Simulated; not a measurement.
Surface: wurtzite AlN(10-10), 3x2 cell, 3 double layers, lowest double layer fixed; cell 9.3 x 10.0 Å; two cation sites carry OH and two anion sites H; about 6 Å thick over the host's atoms, 24 atoms held. Computed with PBE-D3(BJ) (plane waves to 420 eV, PAW). Sampling: 1x1x1 k points. The slab states were run without spin polarisation. Slab thickness, cell and mesh are as stated and are not converged limits. No zero-point or entropy terms are included. Each state was relaxed from one prepared geometry.

One SiH4 a cell is brought to wurtzite AlN(10-10) with two OH and two H. Relaxed result near the molecule:

```
atom     x (Å)  y (Å)   z (Å)
------  ------  -----  ------
N(0)     0.002  1.855   7.197
N(3)     1.558  4.372   6.356
N(12)    0.006  6.844   7.229
Al(13)   0.002  5.038   7.116
N(51)   -1.549  4.375   6.338
N(60)   -3.102  6.812   7.247
O(72)    2.971  4.595   9.019
O(74)   -2.881  4.475   8.993
H(75)   -2.998  3.521   9.135
H(77)   -3.074  7.084   8.237
Si(a0)  -0.540  5.279  10.090
H(a1)   -0.183  4.436   8.856
H(a2)   -1.429  6.435   9.842
H(a3)   -1.050  4.288  11.073
H(a4)    0.796  5.782  10.523
```

Problem. What is the adsorption energy against the free SiH4 and the slab before, and how much of it is dispersion?

Solution. -0.71 eV (negative: bound); the D3 term gives -0.39 eV of it. Bonds to the surface: Al(13)-H(a1) 1.85 Å.
